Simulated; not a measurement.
Consider HfO2 in the fluorite structure (space group Fm-3m, No. 225; a = 5.0585 Å).

The other end (x = 1) is ZrO2 in the fluorite structure (space group Fm-3m, No. 225): 10.98 Å³/atom, gap 3.89 eV; this end may not be an ambient phase.

Level of theory: r2SCAN, no SOC.

Before the change:

- Shortest interatomic distance = 2.190 Å

Perturbation: Zr replaces 33.3 % of the Hf, ordered in a cell of 9 atoms (starting symmetry P-3m1) and fully relaxed.

Tabulated Pauling electronegativity and covalent radius: Hf 1.30, 1.75 Å; Zr 1.33, 1.75 Å.

Starting cell:

```xyz
9
Lattice="-2.5344 0.0000 -2.5344 2.5344 -2.5344 0.0000 -5.0688 -5.0688 5.0688" Properties=species:S:1:pos:R:3 pbc="T T T"
Hf     0.0000     0.0000     0.0000
Zr    -2.5344    -5.0688     2.5344
Hf    -2.5344    -2.5344     0.0000
O     -3.8016    -6.3360     3.8016
O     -3.8016    -3.8016     1.2672
O     -1.2672    -1.2672     1.2672
O     -6.3360    -3.8016     1.2672
O     -1.2672    -3.8016     1.2672
O     -1.2672    -1.2672    -1.2672
```

Problem. Estimate the effect on the shortest interatomic distance, gap character and deviation of the volume from the linear.

Solution. The shortest interatomic distance shrinks by 0.005 Å, from 2.190 Å to 2.185 Å; the gap character (in this cell's own zone, which can be folded) amounts to indirect, M → Γ; the deviation of the volume from the linear (Vegard-type) interpolation is 0.0 %.

These are small ordered cells, not random alloys; other orderings at the same x differ. Spin-orbit coupling, missing from the scalar runs, can matter with Hf. Whether these cells are dynamically stable was not tested. This is not the structure that HfO2 has at room temperature and ambient pressure. This is not the structure that ZrO2 has at room temperature and ambient pressure. k-point labels follow each cell's own Brillouin zone.
